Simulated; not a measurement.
Start from CdS in the zinc blende structure (space group F-43m, No. 216; a = 5.8242 Å). Axes: x, y, z lie along the cube axes.

The values are results of DFT with PBEsol, PAW potentials and a 420 eV plane-wave cutoff, scalar-relativistic without spin-orbit coupling, not measurements.

Strains are applied to the cell and any free atomic positions relax.

One change was made to it. Results:

| quantity | base | after |
|---|---|---|
| valence-band top at Γ (three highest levels, from the VBM) | 0.00, 0.00, 0.00 eV | 0.00, -0.03, -0.07 eV |
| energy relative to the base (free energy F) | 0 meV/atom | +0.6 meV/atom |
| gap character | direct at Γ | direct at Γ |

Question: Which of these changes matches the shifts?
A. tensor shear ε_xy = +1.71 %
B. tensor shear ε_xy = +0.86 %
C. tensor shear ε_xy = +2.00 %

Answer: B, tensor shear ε_xy = +0.86 %. For comparison, the valence-band top at Γ in the other runs: tensor shear ε_xy = +2.00 % gives 0.00, -0.09, -0.15 eV; tensor shear ε_xy = +1.71 % gives 0.00, -0.07, -0.13 eV.

No phonon test of stability was made. Labels are those of the standard path for the cell's own space group.
